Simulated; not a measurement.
A bare wurtzite AlN nanowire along [0001], 48 atoms a period, off equilibrium:

```xyz
48
Lattice="20.5000 0.0000 0.0000 0.0000 20.5000 0.0000 0.0000 0.0000 5.0200" Properties=species:S:1:pos:R:3 pbc="T T T"
Al     5.5550     9.3465     0.0000
N      5.5550     9.3465     1.8875
Al     5.5550    11.1536     2.5100
N      5.5550    11.1536     4.3975
Al     7.1200     6.6358     0.0000
N      7.1200     6.6358     1.8875
Al     7.1200     8.4429     2.5100
N      7.1200     8.4429     4.3975
Al     7.1200    12.0571     0.0000
N      7.1200    12.0571     1.8875
Al     7.1200    13.8642     2.5100
N      7.1200    13.8642     4.3975
Al     8.6850     5.7322     2.5100
N      8.6850     5.7322     4.3975
Al     8.6850     9.3465     0.0000
N      8.6850     9.3465     1.8875
Al     8.6850    11.1536     2.5100
N      8.6850    11.1536     4.3975
Al     8.6850    14.7678     0.0000
N      8.6850    14.7678     1.8875
Al    10.2500     6.6358     0.0000
N     10.2500     6.6358     1.8875
Al    10.2500     8.4429     2.5100
N     10.2500     8.4429     4.3975
Al    10.2500    12.0571     0.0000
N     10.2500    12.0571     1.8875
Al    10.2500    13.8642     2.5100
N     10.2500    13.8642     4.3975
Al    11.8150     5.7322     2.5100
N     11.8150     5.7322     4.3975
Al    11.8150     9.3465     0.0000
N     11.8150     9.3465     1.8875
Al    11.8150    11.1536     2.5100
N     11.8150    11.1536     4.3975
Al    11.8150    14.7678     0.0000
N     11.8150    14.7678     1.8875
Al    13.3800     6.6358     0.0000
N     13.3800     6.6358     1.8875
Al    13.3800     8.4429     2.5100
N     13.3800     8.4429     4.3975
Al    13.3800    12.0571     0.0000
N     13.3800    12.0571     1.8875
Al    13.3800    13.8642     2.5100
N     13.3800    13.8642     4.3975
Al    14.9450     9.3465     0.0000
N     14.9450     9.3465     1.8875
Al    14.9450    11.1536     2.5100
N     14.9450    11.1536     4.3975
```

Calculation: PBE (plane waves to 420 eV, PAW). Mesh 1×1×6. No spin polarisation, so a magnetic state wasn't tested. Isolated but for its images some 11 Å away. An idealised model, cut from the bulk lattice. Fermi–Dirac width 0.02 eV.

Problem. What forces act on the atoms (eV/Å, in the order given)?

Solution. 
```json
[
 {"atom": "Al1", "Fx": "1.409", "Fy": "2.201", "Fz": "0.947"},
 {"atom": "N2", "Fx": "-0.322", "Fy": "0.721", "Fz": "-0.730"},
 {"atom": "Al3", "Fx": "1.409", "Fy": "-2.201", "Fz": "0.947"},
 {"atom": "N4", "Fx": "-0.322", "Fy": "-0.721", "Fz": "-0.730"},
 {"atom": "Al5", "Fx": "2.610", "Fy": "0.120", "Fz": "0.947"},
 {"atom": "N6", "Fx": "0.463", "Fy": "-0.639", "Fz": "-0.730"},
 {"atom": "Al7", "Fx": "-1.057", "Fy": "-0.610", "Fz": "-0.891"},
 {"atom": "N8", "Fx": "-1.231", "Fy": "-0.711", "Fz": "0.142"},
 {"atom": "Al9", "Fx": "-1.057", "Fy": "0.610", "Fz": "-0.891"},
 {"atom": "N10", "Fx": "-1.231", "Fy": "0.711", "Fz": "0.142"},
 {"atom": "Al11", "Fx": "2.610", "Fy": "-0.120", "Fz": "0.947"},
 {"atom": "N12", "Fx": "0.463", "Fy": "0.639", "Fz": "-0.730"},
 {"atom": "Al13", "Fx": "-1.202", "Fy": "2.321", "Fz": "0.947"},
 {"atom": "N14", "Fx": "-0.785", "Fy": "0.081", "Fz": "-0.730"},
 {"atom": "Al15", "Fx": "0.186", "Fy": "0.107", "Fz": "-0.090"},
 {"atom": "N16", "Fx": "0.253", "Fy": "0.146", "Fz": "0.405"},
 {"atom": "Al17", "Fx": "0.186", "Fy": "-0.107", "Fz": "-0.090"},
 {"atom": "N18", "Fx": "0.253", "Fy": "-0.146", "Fz": "0.405"},
 {"atom": "Al19", "Fx": "-1.202", "Fy": "-2.321", "Fz": "0.947"},
 {"atom": "N20", "Fx": "-0.785", "Fy": "-0.081", "Fz": "-0.730"},
 {"atom": "Al21", "Fx": "0.000", "Fy": "-1.221", "Fz": "-0.891"},
 {"atom": "N22", "Fx": "0.000", "Fy": "-1.422", "Fz": "0.142"},
 {"atom": "Al23", "Fx": "0.000", "Fy": "0.215", "Fz": "-0.090"},
 {"atom": "N24", "Fx": "0.000", "Fy": "0.293", "Fz": "0.405"},
 {"atom": "Al25", "Fx": "0.000", "Fy": "-0.215", "Fz": "-0.090"},
 {"atom": "N26", "Fx": "0.000", "Fy": "-0.293", "Fz": "0.405"},
 {"atom": "Al27", "Fx": "0.000", "Fy": "1.221", "Fz": "-0.891"},
 {"atom": "N28", "Fx": "0.000", "Fy": "1.422", "Fz": "0.142"},
 {"atom": "Al29", "Fx": "1.202", "Fy": "2.321", "Fz": "0.947"},
 {"atom": "N30", "Fx": "0.785", "Fy": "0.081", "Fz": "-0.730"},
 {"atom": "Al31", "Fx": "-0.186", "Fy": "0.107", "Fz": "-0.090"},
 {"atom": "N32", "Fx": "-0.253", "Fy": "0.146", "Fz": "0.405"},
 {"atom": "Al33", "Fx": "-0.186", "Fy": "-0.107", "Fz": "-0.090"},
 {"atom": "N34", "Fx": "-0.253", "Fy": "-0.146", "Fz": "0.405"},
 {"atom": "Al35", "Fx": "1.202", "Fy": "-2.321", "Fz": "0.947"},
 {"atom": "N36", "Fx": "0.785", "Fy": "-0.081", "Fz": "-0.730"},
 {"atom": "Al37", "Fx": "-2.610", "Fy": "0.120", "Fz": "0.947"},
 {"atom": "N38", "Fx": "-0.463", "Fy": "-0.639", "Fz": "-0.730"},
 {"atom": "Al39", "Fx": "1.057", "Fy": "-0.610", "Fz": "-0.891"},
 {"atom": "N40", "Fx": "1.231", "Fy": "-0.711", "Fz": "0.142"},
 {"atom": "Al41", "Fx": "1.057", "Fy": "0.610", "Fz": "-0.891"},
 {"atom": "N42", "Fx": "1.231", "Fy": "0.711", "Fz": "0.142"},
 {"atom": "Al43", "Fx": "-2.610", "Fy": "-0.120", "Fz": "0.947"},
 {"atom": "N44", "Fx": "-0.463", "Fy": "0.639", "Fz": "-0.730"},
 {"atom": "Al45", "Fx": "-1.409", "Fy": "2.201", "Fz": "0.947"},
 {"atom": "N46", "Fx": "0.322", "Fy": "0.721", "Fz": "-0.730"},
 {"atom": "Al47", "Fx": "-1.409", "Fy": "-2.201", "Fz": "0.947"},
 {"atom": "N48", "Fx": "0.322", "Fy": "-0.721", "Fz": "-0.730"}
]
```
